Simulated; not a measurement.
# A self-consistent single point of GaTc (P-6m2, 2 atoms in the cell) with the unnamed code

Method: PBEsol, PAW files (plane waves; the unnamed code).

Input:

Unnamed-code input:
```yaml
crystal:
  lattice:
    - [2.833712, 0.000000, 0.000000]
    - [-1.416856, 2.454066, 0.000000]
    - [0.000000, 0.000000, 4.040419]
  atoms:
    - { symbol: Ga, position: [0.666667, 0.333333, 0.500000] }
    - { symbol: Tc, position: [0.333333, 0.666667, 0.000000] }
kpoints:
  mp_grid: { grid: [11, 11, 7] }
hamiltonian:
  xc: pbesol
  pseudopotentials: { paw: { folder: ./paw }, kind: paw }
scf:
  occupations: { method: fermi_dirac, width: 0.136 }
output:
  forces: true
  eigenvalues: true
  stress: true
```

Log, with long lists cut:

```
WARN the atoms were moved onto the symmetric positions of the space group found under crystal.symmetry.tolerance 1.0e-5 (fractional …
WARN basis.ecutwfc = 500 eV, the default
WARN dft: RAYON_NUM_THREADS=1 ignored (pool sized by the plan → 1); use --threads N
Pseudopotentials: kind: paw
Pseudopotential: Ga, paw, valence charge 13
Pseudopotential: Tc, paw, valence charge 15
Crystal: 2 atoms, lattice volume = 28.098 Å³
Basis set: ecut = 500 eV, 699 PW (Γ), exchange–correlation on 48×48×60 points (8 copies of the dense FFT grid, shifted against one another)
Bands: 18, of which v1, the nominal top of the filled ones, is band 14 counted from 1 (13 counted from 0)
Symmetry: 12 space group operations
Space group: P-6m2 (ITA 187), of the structure as read, at distance tolerance 3.0e-5 Å
k-points: 64 of 847 (time reversal used)
PAW frozen core: Ga, regenerated for the run's functional, and the local potential with it
PAW frozen core: Tc, regenerated for the run's functional, and the local potential with it
Initial density: superposition of atomic densities (chi_scale 0.1, normalization cell, long waves kept (reshape's long-wave potential 0.00 eV rms))
Initial wavefunctions: pseudopotential atomic-orbital guess
Eigensolver: davidson
Functional: x = pbesol(κ = 0.804, μ = 0.12345679012345678), c = pbesol(β = 0.046)
SCF iter   1: F=—  HF=-9081.454130 eV  |F-HF|=—  |Δ(HF+E_count)|=         —  Δρ=4.60e-2  dr2=9.25e-1  ethr=3.10e-3  ⟨swp⟩=4.5  Hψ=4824  notcnv=0
all-band conjugate gradients solve this SCF's bands
preconditioner: auto → none
SCF iter   2: F=—  HF=-9081.274169 eV  |F-HF|=—  |Δ(HF+E_count)|=   1.80e-1  Δρ=3.14e-2  dr2=4.68e-1  ethr=3.10e-3  ⟨swp⟩=3.0  Hψ=2319  notcnv=0
SCF iter   3: F=—  HF=-9081.153052 eV  |F-HF|=—  |Δ(HF+E_count)|=   1.21e-1  Δρ=8.69e-3  dr2=1.94e-2  ethr=1.67e-3  ⟨swp⟩=2.1  Hψ=2101  notcnv=0
SCF iter   4: F=—  HF=-9081.140605 eV  |F-HF|=—  |Δ(HF+E_count)|=   1.24e-2  Δρ=2.32e-3  dr2=5.91e-4  ethr=6.93e-5  ⟨swp⟩=2.0  Hψ=2490  notcnv=0
SCF iter   5: F=—  HF=-9081.140620 eV  |F-HF|=—  |Δ(HF+E_count)|=   1.53e-5  Δρ=6.11e-4  dr2=4.68e-5  ethr=2.11e-6  ⟨swp⟩=2.0  Hψ=1535  notcnv=0
SCF iter   6: F=—  HF=-9081.140683 eV  |F-HF|=—  |Δ(HF+E_count)|=   6.28e-5  Δρ=6.40e-5  dr2=6.31e-7  ethr=1.67e-7  ⟨swp⟩=2.0  Hψ=1761  notcnv=0
SCF iter   7: F=-9081.140683 eV  HF=-9081.140683 eV  |F-HF|=5.08e-8  |Δ(HF+E_count)|=   2.86e-8  Δρ=1.45e-5  dr2=7.17e-8  ethr=3.57e-10  ⟨swp⟩=5.6  Hψ=5385  notcnv=0
SCF 1 converged in 7 iterations: F = -9081.140683 eV  dr2 = 7.17e-8
SCF converged after 7 iterations
Free energy (F): -9081.140683 eV
Harris-Foulkes:  -9081.140683 eV  (|F-HF|=5.08e-8)
Internal energy: -9081.040511 eV  (E = F + TS)
E sigma→0 (E₀):  -9081.090597 eV
Entropy (-TS):   -0.100172 eV (-50.086 meV/atom)
Fermi energy:    18.083272 eV
--- Per-component energies (eV) ---
  E_band       = -36.953967
  E_kinetic    = 738.788484
  E_local      = -2237.628913  (includes V_loc(G=0)·N_el)
  E_nonlocal   = 195.864863
  E_hartree    = 1072.776328
  E_xc         = -302.577202
  E_vxc        = -352.500966  (∫ρ·V_xc dr)
  E_paw        = -5170.636405  (= ΣΔE_a)
  E_vpaw       = -527.025979  (= ΣTr[D̂ρ^β])
  E_aug_tail   = 0.000021  (compensation charges beyond the density's cutoff)
  E_ewald      = -3378.717512
  E_core_change = 1.089824  (= ΣΔE_core)
  E_smearing   = -0.100172  (= −TS)
  E_closure    = -0.000000  (closes the sum)
  Σ components = -9081.140683   (vs F -9081.140683, Δ=0.00e0)
--- Forces (eV/Å), atoms counted from 1 ---
  atom   1  Ga     0.00000000    -0.00000000     0.00000000
  atom   2  Tc     0.00000000     0.00000000     0.00000000
  max |Σ_I F_I| component: 4.63e-17 eV/Å
--- Stress (GPa, compression-positive) ---
        2.282947       0.000000       0.000000
        0.000000       2.282947       0.000000
        0.000000       0.000000       5.521527
  P = ⅓ Tr σ = 3.3625 GPa (33.625 kbar)
  The stress holds the Pulay correction. Without it, at fixed plane waves, as pw.x and ABINIT print it: P = 3.3424 GPa
--- Band table (eV; the first three rows and the last of 64) ---
  k-point 0: bands = ["-48.4456", "-20.5649", "-20.1763", "-20.1763", "3.4289", "3.4836", "3.4836", "3.6919", "3.6919", "6.9851", "13.9641", "16.7529", "16.7529", "17.1124", "18.9009", "18.9009", "24.7268", "31.0736"]
  k-point 1: bands = ["-48.4454", "-20.5689", "-20.1763", "-20.1763", "3.4352", "3.4814", "3.4814", "3.6926", "3.6926", "7.2054", "13.6815", "16.6839", "16.7789", "16.7789", "18.8599", "18.8599", "25.6322", "31.0461"]
  k-point 2: bands = ["-48.4451", "-20.5779", "-20.1761", "-20.1761", "3.4493", "3.4766", "3.4766", "3.6937", "3.6937", "7.8105", "12.7980", "16.1077", "16.8402", "16.8402", "18.7671", "18.7671", "27.5486", "30.8431"]
  k-point 63: bands = ["-48.3396", "-20.7237", "-20.5894", "-20.4544", "3.5008", "3.5192", "3.5687", "3.6328", "3.6905", "12.7162", "14.1057", "15.1477", "16.5209", "16.8524", "18.6187", "21.8242", "22.6421", "24.0162"]
```

The run converged in 7 iterations.

The starting cell comes from a database of computed structures (which also holds hypothetical and non-ambient phases and stackings), without a prior relaxation at this level. Its lattice was rescaled by a random factor within 2.5 % of one. Spin polarisation is off. With a pressure of about 3 GPa the cell is away from its equilibrium volume at this level. The unnamed code's pressure includes its estimate of the finite-basis (Pulay) stress.
